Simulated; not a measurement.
The reference is AlSb in the zinc blende structure (space group F-43m, No. 216; a = 6.157 Å). Axes: x, y, z lie along the cube axes.

Levels (PAW, earlier PAW set): PBEsol (420 eV, scalar-relativistic without spin-orbit coupling); HSE06 (420 eV, no SOC).

Its gap is 1.14 eV with PBEsol and 1.77 eV with HSE06.

Modification: uniaxial stress, 2 GPa compression along z; all other stress components relax to zero.

With PBEsol the gap becomes 0.72 eV.

Problem. If the HSE06 correction stayed the same, what would the HSE06 gap be, and what does the HSE06 run give?

Solution. A rigid correction of +0.63 eV gives 1.35 eV. The HSE06 run gives 1.30 eV, so the correction itself changes by -0.05 eV.

Single points use the geometry relaxed with PBEsol. HSE06 gaps are upper bounds (no full band path). Spin-orbit coupling, missing from the scalar runs, can matter with Sb. Load acts through the strain it causes; cell and atoms are relaxed under it. Beyond what the load breaks, stability against distortions was not tested.
